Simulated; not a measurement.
## How well does each level of theory give the enthalpy of formation of AlB2-type TiB₂?

Reference value: -1.091 ± 0.03 eV/atom (measured, 298 K, copied from a table, unchecked, not corrected to a static lattice; as tabulated in Wang et al. (2021), doi:10.1038/s41598-021-94550-5).

Problem. What do LDA, PBE, PBE-D4, r²SCAN, PBE0 give, and how far is each from the reference?

Solution. 
| level (code) | value (eV/atom) | difference (eV/atom) |
|---|---|---|
| LDA | -1.152 | -0.061 |
| PBE | -1.067 | +0.024 |
| PBE-D4 | -1.198 | -0.107 |
| r²SCAN | -1.122 | -0.031 |
| PBE0 | -1.161 | -0.070 |

With a margin of 0.050 eV/atom (twice that across the reference) picked here for doubts on the reference and the settings, and for temperature and zero-point motion, only one pair can be ranked: r²SCAN is closer to the reference than PBE-D4. Within 0.3 eV/atom: LDA, PBE, PBE-D4, r²SCAN, PBE0. The lowest first-principles rung that does so: DFT without exact exchange (LDA, PBE, PBE-D4, r²SCAN).

The reference has no zero-point or thermal correction, while the calculations are for a static lattice, so the differences are not the levels' errors alone.  LDA, PBE, PBE-D4, r²SCAN, PBE0: an element's reference phase differs from the standard state of thermochemical tables. PBE0: hybrids on metals are sensitive to the k mesh and can open a false gap. Values are at the level's own equilibrium cell; PBE0 at the r²SCAN cell. The program's density-functional and Hartree–Fock values are scalar-relativistic unless marked +SOC, with PAW data made under PBE.

Differences are worked out from the printed values.

The program is a first-principles code.
